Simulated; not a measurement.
Electronic density of states of amorphous In₉Ga₉Zn₉O₃₈Ge, density 5.81 g/cm³, on a 2×2×2 Γ-centred mesh with a Gaussian width of 0.1 eV; energies count from the Fermi level, whose place inside the gap is arbitrary. Cell and mesh are small, so fine structure isn't converged. Level of theory: PBE, scalar-relativistic without spin-orbit coupling (plane waves to 420 eV, PAW). Sampling: a 2×2×2 Γ-centred mesh; Fermi-Dirac width 0.02 eV; no spin polarisation. At PBE the levels at the filled edge of the gap are localised (band-tail or defect states).

The cell was made by melting and quenching with the CHGNet potential and then relaxed with DFT. O atoms were pushed apart under 1.9 Å during the dynamics, to hinder bonds among them. The hot cell started wider than the set density and was brought back towards it in steps. It is the lowest in DFT energy of 2 quenches. It is a model cell: composition and starting density were chosen by hand, and all elements were melted together. No dispersion term was used. Its density started from a set value of 5.81 and ended at 5.81 g/cm³. The simulated quench (nominally 210 K/ps over its main leg) is rapid and tends to freeze in more defects than a deposited or slowly cooled glass has. Values belong to this one cell and scatter from quench to quench. The volume was held where the preparation left it and the shape relaxed, at a PBE pressure of 0.9 GPa. Stress components on the final sampling reach 0.9 GPa.

(E - EF (eV), states/(eV atom)): (-12.00, 0.03); (-11.90, 0.00); (-11.80, 0.00); (-11.70, 0.00); (-11.60, 0.00); (-11.50, 0.00); (-11.40, 0.00); (-11.30, 0.00); (-11.20, 0.00); (-11.10, 0.00); (-11.00, 0.00); (-10.90, 0.00); (-10.80, 0.00); (-10.70, 0.00); (-10.60, 0.00); (-10.50, 0.00); (-10.40, 0.00); (-10.30, 0.00); (-10.20, 0.00); (-10.10, 0.00); (-10.00, 0.00); (-9.90, 0.00); (-9.80, 0.00); (-9.70, 0.00); (-9.60, 0.00); (-9.50, 0.00); (-9.40, 0.00); (-9.30, 0.00); (-9.20, 0.00); (-9.10, 0.00); (-9.00, 0.00); (-8.90, 0.00); (-8.80, 0.00); (-8.70, 0.00); (-8.60, 0.00); (-8.50, 0.00); (-8.40, 0.00); (-8.30, 0.00); (-8.20, 0.04); (-8.10, 0.15); (-8.00, 0.10); (-7.90, 0.01); (-7.80, 0.00); (-7.70, 0.00); (-7.60, 0.00); (-7.50, 0.00); (-7.40, 0.00); (-7.30, 0.01); (-7.20, 0.06); (-7.10, 0.17); (-7.00, 0.24); (-6.90, 0.25); (-6.80, 0.27); (-6.70, 0.29); (-6.60, 0.31); (-6.50, 0.30); (-6.40, 0.34); (-6.30, 0.42); (-6.20, 0.44); (-6.10, 0.54); (-6.00, 0.61); (-5.90, 0.64); (-5.80, 0.65); (-5.70, 0.70); (-5.60, 0.88); (-5.50, 1.19); (-5.40, 1.40); (-5.30, 1.42); (-5.20, 1.37); (-5.10, 1.27); (-5.00, 1.18); (-4.90, 1.10); (-4.80, 1.00); (-4.70, 0.93); (-4.60, 0.83); (-4.50, 0.73); (-4.40, 0.65); (-4.30, 0.62); (-4.20, 0.63); (-4.10, 0.57); (-4.00, 0.54); (-3.90, 0.61); (-3.80, 0.63); (-3.70, 0.64); (-3.60, 0.62); (-3.50, 0.60); (-3.40, 0.55); (-3.30, 0.56); (-3.20, 0.62); (-3.10, 0.65); (-3.00, 0.68); (-2.90, 0.69); (-2.80, 0.68); (-2.70, 0.64); (-2.60, 0.68); (-2.50, 0.71); (-2.40, 0.66); (-2.30, 0.67); (-2.20, 0.75); (-2.10, 0.81); (-2.00, 0.84); (-1.90, 0.90); (-1.80, 0.94); (-1.70, 0.91); (-1.60, 0.87); (-1.50, 0.93); (-1.40, 1.01); (-1.30, 1.07); (-1.20, 1.02); (-1.10, 0.92); (-1.00, 0.84); (-0.90, 0.72); (-0.80, 0.52); (-0.70, 0.45); (-0.60, 0.43); (-0.50, 0.32); (-0.40, 0.16); (-0.30, 0.03); (-0.20, 0.00); (-0.10, 0.00); (0.00, 0.00); (0.10, 0.00); (0.20, 0.00); (0.30, 0.01); (0.40, 0.02); (0.50, 0.01); (0.60, 0.00); (0.70, 0.00); (0.80, 0.00); (0.90, 0.00); (1.00, 0.00); (1.10, 0.00); (1.20, 0.00); (1.30, 0.00); (1.40, 0.01); (1.50, 0.03); (1.60, 0.05); (1.70, 0.07); (1.80, 0.05); (1.90, 0.03); (2.00, 0.02); (2.10, 0.05); (2.20, 0.05); (2.30, 0.07); (2.40, 0.10); (2.50, 0.09); (2.60, 0.06); (2.70, 0.06); (2.80, 0.06); (2.90, 0.05); (3.00, 0.05); (3.10, 0.06); (3.20, 0.10); (3.30, 0.14); (3.40, 0.15); (3.50, 0.15); (3.60, 0.16); (3.70, 0.15); (3.80, 0.15); (3.90, 0.20); (4.00, 0.24); (4.10, 0.25); (4.20, 0.19); (4.30, 0.19); (4.40, 0.23); (4.50, 0.23); (4.60, 0.23); (4.70, 0.23); (4.80, 0.24); (4.90, 0.23); (5.00, 0.27); (5.10, 0.31); (5.20, 0.35); (5.30, 0.33); (5.40, 0.29); (5.50, 0.27); (5.60, 0.29); (5.70, 0.27); (5.80, 0.29); (5.90, 0.31); (6.00, 0.35); (6.10, 0.35); (6.20, 0.35); (6.30, 0.33); (6.40, 0.27); (6.50, 0.24); (6.60, 0.25); (6.70, 0.31); (6.80, 0.30); (6.90, 0.27); (7.00, 0.29); (7.10, 0.30); (7.20, 0.34); (7.30, 0.37); (7.40, 0.35); (7.50, 0.30); (7.60, 0.29); (7.70, 0.31); (7.80, 0.38)

The level gap on this mesh is 0.83 eV; the broadening fills part of it in the curve. The separate small peak near 0.4 eV is the bottom of the conduction band, caught at Γ alone. The empty stretch above it comes from the coarse mesh and is no second gap: between the mesh points the band runs through these energies.
